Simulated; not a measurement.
The parent structure is P in the black-P type structure (space group Cmce, No. 64; a = 3.302 Å, b = 10.691 Å, c = 4.467 Å; layered, stacked along the Cartesian y axis). Axes: x, y, z lie along a, b, c of the conventional cell.

The values are results of r2SCAN+rVV10, scalar-relativistic without spin-orbit coupling, earlier PAW set, not measurements.

Base values:

```
Property                         Value
-----------------------------  -------
Pressure                       0.0 GPa
Shortest interatomic distance  2.213 Å
Band gap                          zero
```

Now apply this change: biaxial strain −2.64 %, plane normal [001], relaxed out of plane (Cartesian); in-plane vectors clamped, the third vector and the atoms free.

### Question
How does this affect the pressure, shortest interatomic distance and band gap?

### Answer
The pressure (mean of the normal stresses, compression positive) goes from zero to 2.4 GPa; the shortest interatomic distance shrinks by 0.022 Å, from 2.213 Å to 2.191 Å; the band gap is still zero.

A case with no gap was solved on a k-mesh chosen for an insulator, which is coarse for it. Stability against distortions was not tested. Gaps under 0.05 eV, about the width of the smearing, are given as zero. The zero or small gap of P can change with the level of theory.
